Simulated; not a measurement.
Band offset of CaSe/NaBr (001) on NaBr by the potential line-up, from a (001) superlattice of 6 layers of CaSe and 6 of NaBr (both in the rock salt type), in-plane lattice that of NaBr; the cell holds Ca6Se6Na6Br6. Offsets are the edge of NaBr less that of CaSe.

These are PBE (plane waves to 420 eV, PAW) values and carry that method's errors. Spin–orbit coupling is left out; PBE gaps are too small against experiment. Its k-point mesh 6×6×1, Fermi–Dirac width 0.01 eV.

```
quantity (eV)                                       CaSe    NaBr
-------------------------------------------------  -----  ------
valence edge over the bulk's mean potential (PBE)  1.977  -0.227
conduction edge over the same (PBE)                4.100   3.837
```

In the superlattice the mean electrostatic potential energy in NaBr lies +0.294 eV against that in CaSe (PBE).

Problem. Work out the offsets.

Solution. Valence: -0.227 − (1.977) + (+0.294) = -1.910 eV. Conduction: 3.837 − (4.100) + (+0.294) = +0.031 eV.
